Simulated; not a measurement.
LaAlO$_{3}$ under load (the cubic perovskite without octahedral tilts, stretched along z to space group P4/mmm; at room temperature the real crystal is tilted and rhombohedral), PBEsol with spin-orbit coupling, rigid bands. Condition of this run: uniaxial stress zz = -1 GPa (compression positive) (the target of the relaxation). Band gap 3.39 eV, N_c = 1.16e19 cm⁻³ and N_v = 2.73e20 cm⁻³ at 300 K, conductivity masses along z (a = (3.77, 0.00, 0.00) Å; b = (0.00, 3.77, 0.00) Å; c = (0.00, 0.00, 3.78) Å) of 0.490 mₑ (electrons) and 3.11 mₑ (holes). Take k_BT = 0.02585 eV.

Find the intrinsic carrier density and the intrinsic Fermi level.

n_i = √(N_c N_v) exp(−E_g/2k_BT) = 5.63e19 × exp(−65.57) = 1.9e-9 cm⁻³. The level lies (k_BT/2) ln(N_v/N_c) = 41 meV from mid-gap (positive towards the conduction band). Each 0.1 eV added to the gap lowers n_i by a factor of 6.9.

A film of it is 2 nm thick, with its normal along the direction named. Estimate the confinement energies in an infinite well.

ħ²π²/(2m t²) = 0.376 eV·nm²/(m/mₑ × t²) gives 192 meV for electrons and 30.2 meV for holes, so the gap would widen to about 3.61 eV. Finite barriers and nonparabolic bands lower this, and with several valleys or bands the heaviest mass along the normal sets the lowest level, not this average.

What thermal injection velocity √(2k_BT/πm) limits a ballistic channel along the direction named?

7.69e6 cm/s for electrons and 3.05e6 cm/s for holes, a ratio of √(m_h/m_e) = 2.52, for dilute carriers.

Rigid bands with the computed gap, which PBEsol makes too small, so the real n_i is far lower; masses take one relaxation time for all states.
